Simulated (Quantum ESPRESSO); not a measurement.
# A self-consistent single point of TaC (Fm-3m, 2 atoms in the cell) with Quantum ESPRESSO

Method: PBE, PseudoDojo standard norm-conserving (PBE) pseudopotentials (plane waves; Quantum ESPRESSO).

Input:

```fortran
&CONTROL
 calculation = 'scf',
 prefix = 'pwscf',
 outdir = './tmp/',
 pseudo_dir = './',
 tprnfor = .true.,
 tstress = .true.,
/
&SYSTEM
 ibrav = 2,
 A = 4.4540000000,
 nat = 2,
 ntyp = 2,
 ecutwfc = 85,
 occupations = 'smearing',
 smearing = 'gaussian',
 degauss = 0.0073499,
/
&ELECTRONS
 conv_thr = 1.0e-11,
 mixing_beta = 0.3,
/
ATOMIC_SPECIES
Ta   180.9479  Ta.upf
C     12.0110  C.upf
ATOMIC_POSITIONS {crystal}
Ta    0.0000000000    0.0000000000    0.0000000000
C     0.5000000000    0.5000000000    0.5000000000
K_POINTS {automatic}
9 9 9  0 0 0
```

The program printed (abridged):

```
     G-vector sticks info
     --------------------
     sticks:   dense  smooth     PW     G-vecs:    dense   smooth      PW
     Sum         835     835    253                15665    15665    2685

     bravais-lattice index     =            2
     lattice parameter (alat)  =       8.4168  a.u.
     unit-cell volume          =     149.0690 (a.u.)^3
     number of atoms/cell      =            2
     number of atomic types    =            2
     number of electrons       =        17.00
     number of Kohn-Sham states=           13
     kinetic-energy cutoff     =      85.0000  Ry
     charge density cutoff     =     340.0000  Ry
     scf convergence threshold =      1.0E-11
     mixing beta               =       0.3000
     number of iterations used =            8  plain     mixing
     Exchange-correlation= PBE
                           (   1   4   3   4   0   0   0)

     crystal axes: (cart. coord. in units of alat)
               a(1) = (  -0.500000   0.000000   0.500000 )
               a(2) = (   0.000000   0.500000   0.500000 )
               a(3) = (  -0.500000   0.500000   0.000000 )

     reciprocal axes: (cart. coord. in units 2 pi/alat)
               b(1) = ( -1.000000 -1.000000  1.000000 )
               b(2) = (  1.000000  1.000000  1.000000 )
               b(3) = ( -1.000000  1.000000 -1.000000 )

     ./Ta.upf
     Pseudo is Norm-conserving + core correction, Zval = 13.0
     Using radial grid of 1450 points,  8 beta functions with:

     ./C.upf
     Pseudo is Norm-conserving + core correction, Zval =  4.0
     Using radial grid of 1248 points,  4 beta functions with:

     atomic species   valence    mass     pseudopotential
     Ta               13.00   180.94790     Ta( 1.00)
     C                 4.00    12.01100     C ( 1.00)

     48 Sym. Ops., with inversion, found

   Cartesian axes

     site n.     atom                  positions (alat units)
         1        Ta     tau(   1) = (   0.0000000   0.0000000   0.0000000  )
         2        C      tau(   2) = (  -0.5000000   0.5000000   0.5000000  )

     number of k points=    35  Gaussian smearing, width (Ry)=  0.0073
                       cart. coord. in units 2pi/alat
        k(    1) = (   0.0000000   0.0000000   0.0000000), wk =   0.0027435
        k(    2) = (  -0.1111111   0.1111111  -0.1111111), wk =   0.0219479
        k(    3) = (  -0.2222222   0.2222222  -0.2222222), wk =   0.0219479
   [... 32 lines left out ...]

     Dense  grid:    15665 G-vectors     FFT dimensions: (  36,  36,  36)

     Initial potential from superposition of free atoms

     starting charge      16.9990, renormalised to      17.0000

     Self-consistent Calculation

     iteration #  1     ecut=    85.00 Ry     beta= 0.30
     Davidson diagonalization with overlap
     ethr =  1.00E-02,  avg # of iterations =  2.6

     total energy              =    -142.24934729 Ry
     estimated scf accuracy    <       0.56625509 Ry

     iteration #  2     ecut=    85.00 Ry     beta= 0.30
     Davidson diagonalization with overlap
     ethr =  3.33E-03,  avg # of iterations =  2.0

     total energy              =    -142.33968494 Ry
     estimated scf accuracy    <       0.00899892 Ry

     iteration #  3     ecut=    85.00 Ry     beta= 0.30
     Davidson diagonalization with overlap
     ethr =  5.29E-05,  avg # of iterations =  3.7

     total energy              =    -142.34156405 Ry
     estimated scf accuracy    <       0.00290982 Ry

   [... 7 blocks of this kind left out ...]

     iteration # 11     ecut=    85.00 Ry     beta= 0.30
     Davidson diagonalization with overlap
     ethr =  1.47E-11,  avg # of iterations =  2.3

     total energy              =    -142.34180961 Ry
     estimated scf accuracy    <          3.2E-10 Ry

     iteration # 12     ecut=    85.00 Ry     beta= 0.30
     Davidson diagonalization with overlap
     ethr =  1.87E-12,  avg # of iterations =  2.0

     End of self-consistent calculation

          k = 0.0000 0.0000 0.0000 (  1989 PWs)   bands (ev):

   -48.9288 -15.1652 -15.1652 -15.1652   5.1020  18.5748  18.5748  18.5748
    19.4077  19.4077  19.4077  20.5683  20.5683

          k =-0.1111 0.1111-0.1111 (  1977 PWs)   bands (ev):

   -48.9234 -15.2535 -15.1741 -15.1741   5.4451  17.1757  17.6439  17.6439
    19.1650  19.1650  20.1140  22.4282  22.4282

   [... 33 blocks of this kind left out ...]

     the Fermi energy is    19.8603 ev

!    total energy              =    -142.34180961 Ry
     estimated scf accuracy    <          6.7E-12 Ry
     smearing contrib. (-TS)   =      -0.00052097 Ry
     internal energy E=F+TS    =    -142.34128863 Ry

     The total energy is F=E-TS. E is the sum of the following terms:
     one-electron contribution =      -8.54939888 Ry
     hartree contribution      =      14.42710312 Ry
     xc contribution           =     -33.97995713 Ry
     ewald contribution        =    -114.23903574 Ry

     convergence has been achieved in  12 iterations

     Forces acting on atoms (cartesian axes, Ry/au):

     atom    1 type  1   force =     0.00000000   -0.00000000    0.00000000
     atom    2 type  2   force =     0.00000000    0.00000000    0.00000000

     Total force =     0.000000     Total SCF correction =     0.000000

          total   stress  (Ry/bohr**3)                   (kbar)     P=       48.69
   0.00033099  -0.00000000  -0.00000000           48.69       -0.00       -0.00
  -0.00000000   0.00033099   0.00000000           -0.00       48.69        0.00
  -0.00000000   0.00000000   0.00033099           -0.00        0.00       48.69

   JOB DONE.
```

The run converged in 12 iterations.

The starting cell comes from a database of published, mostly measured structures (it also holds non-ambient and calculated ones), without a prior relaxation at this level. Spin polarisation is off. With a pressure of about 5 GPa the cell is away from its equilibrium volume at this level.
